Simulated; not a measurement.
Effect of P = 0.3 GPa on LiOsO3

The reference is LiOsO₃ (space group R3c, No. 161; a = 5.030 Å, c = 13.219 Å (hexagonal axes)).

The change: a hydrostatic pressure of 0.3 GPa.

Level of theory: PBEsol (PAW; 420 eV plane waves; spin-orbit coupling left out). k-mesh 11×11×11 (Γ-centred); smearing 0.05 eV (Fermi–Dirac).

* **Density**: 8.45 g/cm³ (base 8.43 g/cm³)
* **Lattice parameter a**: 5.027 Å (base 5.030 Å)
* **C/a ratio**: 2.628 (base 2.628)
* **Shortest interatomic distance**: 1.924 Å (base 1.926 Å)
* **Enthalpy H = E + PV relative to the base's energy**: +0.02 eV/atom
* **Band gap**: zero (base zero)

Final structure:

```
CELL_PARAMETERS angstrom
      2.51360     1.45123     4.40371
     -2.51360     1.45123     4.40371
      0.00000    -2.90246     4.40371
ATOMIC_POSITIONS crystal
  Li 0.71497 0.71497 0.71497
  Li 0.21497 0.21497 0.21497
  Os 0.50002 0.50002 0.50002
  Os 0.00002 0.00002 0.00002
  O  0.38094 0.12055 0.75569
  O  0.75569 0.38094 0.12055
  O  0.12055 0.75569 0.38094
  O  0.25569 0.62055 0.88094
  O  0.88094 0.25569 0.62055
  O  0.62055 0.88094 0.25569
```

Relaxations can't break the symmetry they start with, and stability was not tested. In one run the seeded moments were lost during the SCF. No Hubbard U is applied, and the spin state is the run's own (LiOsO3 without spin polarisation). The real material is a polar metal with no known magnetic order, in line with the zero gap here.
